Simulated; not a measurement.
Take GaSe in the beta-GaS type structure (space group P6_3/mmc, No. 194; a = 3.754 Å, c = 16.118 Å; layered, stacked along the Cartesian z axis) as the base. Axes: x lies along a and z along c of the hexagonal cell.

Level of theory: DFT with r2SCAN+rVV10, PAW potentials and a 500 eV plane-wave cutoff, no spin-orbit coupling.

For the base:

- Valley order: Γ 1.47 eV; M (1/2, 0, 0) 1.49 eV; K (1/3, 1/3, 0) 1.70 eV

Now apply this change: tensile biaxial strain of 1.47 % in the plane normal to [001], as in epitaxy on a mismatched substrate; the out-of-plane cell vector and the atoms relax.

Problem. What happens to the valley order, out-of-plane strain and in-plane stress?

Solution. The valley order (the lowest conduction-band minima on the path, energy above the VBM, named in the base's zone) becomes Γ 1.10 eV; M (0, 1/2, 0) 1.35 eV; K (-1/3, -1/3, 0) 1.70 eV (base: Γ 1.47 eV; M (1/2, 0, 0) 1.49 eV; K (1/3, 1/3, 0) 1.70 eV); the out-of-plane strain comes out as -0.82 %; the mean in-plane stress (compression positive) amounts to -1.7 GPa.

The levels and masses belong to the bands next to the band gap. Whether these cells are dynamically stable was not tested.
